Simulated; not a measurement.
A computed series for VN: thickness series

Take VN in the zinc blende structure (space group F-43m, No. 216; a = 4.383 Å; a model cell, its experimental status unchecked) as the base. Axes: x, y, z lie along the cube axes.

Free-standing slabs (2 atom(s) a layer) normal to [110] with 15 Å of vacuum; in-plane cell held at bulk.

Computed with PBEsol/PAW, no SOC.

Notes on the quantities. layer's space group: with vacuum; excess energy per area of both faces: slab less bulk energy over the cell's area: twice a surface energy; uncertain by up to 0.2 J/m².

| change | layer's space group | excess energy per area of both faces | thickness between the outermost nuclei | shortest interatomic distance |
|---|---|---|---|---|
| base | – | – | – | 1.898 Å |
| 1 layer | Pmm2 (No. 25) | – | – | 1.757 Å |
| 2 layers | Pmn2_1 (No. 31) | 3.55 J/m² | 1.75 Å | 1.823 Å |
| 3 layers | Pmm2 (No. 25) | 3.5 J/m² | 3.48 Å | 1.794 Å |
| 4 layers | Pmn2_1 (No. 31) | … | 4.82 Å | … |
| 5 layers | Pmm2 (No. 25) | 3.5 J/m² | 6.56 Å | 1.794 Å |
| 6 layers | Pmn2_1 (No. 31) | 3.5 J/m² | 8.06 Å | 1.798 Å |
| 7 layers | Pmm2 (No. 25) | 3.3 J/m² | 9.60 Å | 1.796 Å |

Question: What belongs in the blanks?

Answer: 
- 4 layers, excess energy per area of both faces: 3.1 J/m²
- 4 layers, shortest interatomic distance: 1.788 Å

The excess energy carries the mismatch between the slab's and the bulk's meshes. Whether these cells are dynamically stable was not tested. Starting moments died away, wholly or in part, for the base; another magnetic solution may exist. All final runs are without spin polarisation. VN has a high density of states at the Fermi level and may be magnetic at this level.
